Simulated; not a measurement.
# Metal contacts to ZnS-zb

Periodic stacks without vacuum, cut from bulk faces, the film strained to the host, the lowest start of each (left out: tilted potentials, unlike interfaces, a Fermi level in a band); PBE edges.

Computed with PBE (plane waves to 420 eV, PAW). Spin–orbit coupling is left out; the runs are not spin-polarised; PBE gaps are too small against experiment.

```tsv
contact	faces of host and metal	film strain (%)	spacing (Å)	hole barrier (eV)	electron barrier (eV)
(1) fcc Al (1 1 0) on zinc-blende ZnS (1 1 0)	SZn/SZn, Al/Al	-4.8	2.06	1.44	0.58
(2) fcc Al (0 0 1) on zinc-blende ZnS (0 0 1)	Zn/Zn, Al/Al	-4.8	1.95	1.43	0.59
(3) fcc Pd (0 0 1) on zinc-blende ZnS (0 0 1)	Zn/Zn, Pd/Pd	-2.4	1.81	0.95	1.06
(4) fcc Pt (0 0 1) on zinc-blende ZnS (0 0 1)	S/S, Pt/Pt	-3.0	1.85	1.28	0.73
(5) fcc Pt (0 0 1) on zinc-blende ZnS (0 0 1)	Zn/Zn, Pt/Pt	-3.0	1.83	0.68	1.34
```

 
The two barriers of each contact add up to the PBE gap of zinc-blende ZnS, about 2.0 eV.
